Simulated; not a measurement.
Start of a relaxation of (SrZrO3)4/(BaZrO3)5 cubic perovskite (001) superlattice on SrZrO3 (SrZrO3 held in this type, which need not be the stable form; untilted and non-polar, as the cell's symmetry holds it, where a distortion can lie lower):

```xyz
45
Lattice="4.1721 0.0000 0.0000 0.0000 4.1721 0.0000 0.0000 0.0000 38.2290" Properties=species:S:1:pos:R:3 pbc="T T T"
Sr     0.0000     0.0000     0.0000
O      2.0860     2.0860     0.0000
Zr     2.0860     2.0860     2.0860
O      2.0860     0.0000     2.0860
O      0.0000     2.0860     2.0860
Sr     0.0000     0.0000     4.1721
O      2.0860     2.0860     4.1721
Zr     2.0860     2.0860     6.2581
O      2.0860     0.0000     6.2581
O      0.0000     2.0860     6.2581
Sr     0.0000     0.0000     8.3441
O      2.0860     2.0860     8.3441
Zr     2.0860     2.0860    10.4302
O      2.0860     0.0000    10.4302
O      0.0000     2.0860    10.4302
Sr     0.0000     0.0000    12.5162
O      2.0860     2.0860    12.5162
Zr     2.0860     2.0860    14.6022
O      2.0860     0.0000    14.6022
O      0.0000     2.0860    14.6022
Ba     0.0000     0.0000    16.7563
O      2.0860     2.0860    16.7563
Zr     2.0860     2.0860    18.9104
O      2.0860     0.0000    18.9104
O      0.0000     2.0860    18.9104
Ba     0.0000     0.0000    21.0645
O      2.0860     2.0860    21.0645
Zr     2.0860     2.0860    23.2185
O      2.0860     0.0000    23.2185
O      0.0000     2.0860    23.2185
Ba     0.0000     0.0000    25.3726
O      2.0860     2.0860    25.3726
Zr     2.0860     2.0860    27.5267
O      2.0860     0.0000    27.5267
O      0.0000     2.0860    27.5267
Ba     0.0000     0.0000    29.6807
O      2.0860     2.0860    29.6807
Zr     2.0860     2.0860    31.8348
O      2.0860     0.0000    31.8348
O      0.0000     2.0860    31.8348
Ba     0.0000     0.0000    33.9889
O      2.0860     2.0860    33.9889
Zr     2.0860     2.0860    36.1429
O      2.0860     0.0000    36.1429
O      0.0000     2.0860    36.1429
```

Level of theory: PBE (plane waves to 420 eV, PAW). No spin–orbit coupling. Its k-point mesh 6×6×1, Fermi–Dirac width 0.01 eV.

Held fixed: cell quantities a, b, angles; free forces relaxed under 0.02 eV/Å.

### Question
What does it relax into, and how much energy is released?

### Answer
The energy falls by 0.047 eV, and the end has space group P4/mmm, which the start had and the run cannot lower.

```xyz
45
Lattice="4.1721 0.0000 0.0000 0.0000 4.1721 0.0000 0.0000 0.0000 37.9830" Properties=species:S:1:pos:R:3 pbc="T T T"
Sr     0.0000     0.0000    -0.0431
O      2.0860     2.0860    -0.0430
Zr     2.0860     2.0860     2.0449
O      2.0860     0.0000     2.0454
O      0.0000     2.0860     2.0454
Sr     0.0000     0.0000     4.1291
O      2.0860     2.0860     4.1307
Zr     2.0860     2.0860     6.2178
O      2.0860     0.0000     6.2178
O      0.0000     2.0860     6.2178
Sr     0.0000     0.0000     8.3066
O      2.0860     2.0860     8.3049
Zr     2.0860     2.0860    10.3908
O      2.0860     0.0000    10.3903
O      0.0000     2.0860    10.3903
Sr     0.0000     0.0000    12.4787
O      2.0860     2.0860    12.4786
Zr     2.0860     2.0860    14.5543
O      2.0860     0.0000    14.5263
O      0.0000     2.0860    14.5263
Ba     0.0000     0.0000    16.6863
O      2.0860     2.0860    16.6922
Zr     2.0860     2.0860    18.8193
O      2.0860     0.0000    18.8175
O      0.0000     2.0860    18.8175
Ba     0.0000     0.0000    20.9498
O      2.0860     2.0860    20.9498
Zr     2.0860     2.0860    23.0795
O      2.0860     0.0000    23.0795
O      0.0000     2.0860    23.0795
Ba     0.0000     0.0000    25.2093
O      2.0860     2.0860    25.2093
Zr     2.0860     2.0860    27.3392
O      2.0860     0.0000    27.3392
O      0.0000     2.0860    27.3392
Ba     0.0000     0.0000    29.4689
O      2.0860     2.0860    29.4688
Zr     2.0860     2.0860    31.5994
O      2.0860     0.0000    31.6011
O      0.0000     2.0860    31.6011
Ba     0.0000     0.0000    33.7323
O      2.0860     2.0860    33.7264
Zr     2.0860     2.0860    35.8643
O      2.0860     0.0000    35.8923
O      0.0000     2.0860    35.8923
```
